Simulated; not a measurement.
(C)13/(BN)3 zinc blende (110) superlattice on BN, space group Pmm2.

```
CELL_PARAMETERS angstrom
      2.56304     0.00000     0.00000
      0.00000     3.62470     0.00000
      0.00000     0.00000    20.26405
ATOMIC_POSITIONS crystal
  C  0.00000 0.00108 0.00006
  C  0.50000 0.24656 0.00023
  C  0.50000 0.49440 0.06220
  C  0.00000 0.74345 0.06157
  C  0.00000 0.99572 0.12399
  C  0.50000 0.24554 0.12434
  C  0.50000 0.49515 0.18645
  C  0.00000 0.74498 0.18628
  C  0.00000 0.99537 0.24853
  C  0.50000 0.24522 0.24861
  C  0.50000 0.49524 0.31079
  C  0.00000 0.74510 0.31076
  C  0.00000 0.99531 0.37298
  C  0.50000 0.24517 0.37298
  C  0.50000 0.49524 0.43517
  C  0.00000 0.74510 0.43520
  C  0.00000 0.99537 0.49743
  C  0.50000 0.24522 0.49735
  C  0.50000 0.49515 0.55951
  C  0.00000 0.74498 0.55968
  C  0.00000 0.99572 0.62197
  C  0.50000 0.24554 0.62161
  C  0.50000 0.49440 0.68376
  C  0.00000 0.74345 0.68438
  C  0.00000 0.00108 0.74589
  C  0.50000 0.24656 0.74572
  B  0.50000 0.51340 0.80932
  N  0.00000 0.76997 0.80937
  B  0.00000 0.02428 0.87298
  N  0.50000 0.27290 0.87298
  B  0.50000 0.51340 0.93663
  N  0.00000 0.76997 0.93658
```

Method: PBE (plane waves to 420 eV, PAW). No spin–orbit coupling; PBE gaps are too small against experiment. Its k-point mesh 9×7×1, Fermi–Dirac width 0.01 eV.

**Question.** List the levels next to the gap at Γ of this cell's own (folded) zone, from the top of the valence band (the table ends after a fixed count of bands, which can cut a degenerate set).

**Answer.** 
```tsv
band	E − E_v (eV)
v4	-0.203
v3	-0.136
v2	-0.045
v1	0.000
c1	4.068
c2	4.582
c3	4.717
c4	5.173
```
